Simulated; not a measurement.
SrSnO₃ (Pm-3m, No. 221, 5 atoms in the cell; start mp-546973; another space group than a measured phase of this formula)

Calculation: PBEsol (plane waves, PAW).

Settings: plane-wave cutoff 500 eV, 10×10×10 k mesh, Fermi–Dirac smearing 0.05 eV, scalar-relativistic PAW data made under PBE.

Cell (relaxed at this level):

```
CELL_PARAMETERS angstrom
      4.05884     0.00000     0.00000
      0.00000     4.05884     0.00000
      0.00000     0.00000     4.05884
ATOMIC_POSITIONS crystal
  Sr 0.50000 0.50000 0.50000
  Sn 0.00000 0.00000 0.00000
  O  0.50000 0.00000 0.00000
  O  0.00000 0.50000 0.00000
  O  0.00000 0.00000 0.50000
```

```yaml
band_gap: 1.37 eV (on the SCF k mesh)
```

Note: the relaxation could not lower the start's symmetry, so the cell can be a saddle point above a distorted one.

Spin–orbit coupling is not included.

Static lattice: no zero-point or thermal effects.

A start named mp-… is a Materials Project structure, which need not be a measured phase.
